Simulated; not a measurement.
A calculation on CdI2 (P3m1, No. 156; start mp-570437; another space group than a measured phase of this formula) returned lattice constant a 4.242 Å, lattice parameter c 20.475 Å, equilibrium volume per atom 35.45 Å³/atom.

### Question
Which level of theory produced these numbers?
(A) LDA
(B) PBE-D3(BJ)
(C) PBE
(D) PBEsol

### Answer
B, PBE-D3(BJ)

The others give: PBEsol 4.221 Å, 20.913 Å, 35.85 Å³/atom; LDA 4.164 Å, 19.971 Å, 33.32 Å³/atom; PBE 4.330 Å, 23.223 Å, 41.89 Å³/atom.

Unless a cell is named, each level is at its own relaxed cell (LDA 33.32, PBE 41.89, PBE-D3(BJ) 35.45, PBEsol 35.85 Å³/atom).

Caveats: the relaxation could not lower the start's symmetry, so the cell can be a saddle point above a distorted one (PBEsol, LDA, PBE, PBE-D3(BJ)). The program's density-functional and Hartree–Fock values are scalar-relativistic unless marked +SOC, with PAW data made under PBE.

A start named mp-… is a Materials Project structure, which can be a computed phase never made.
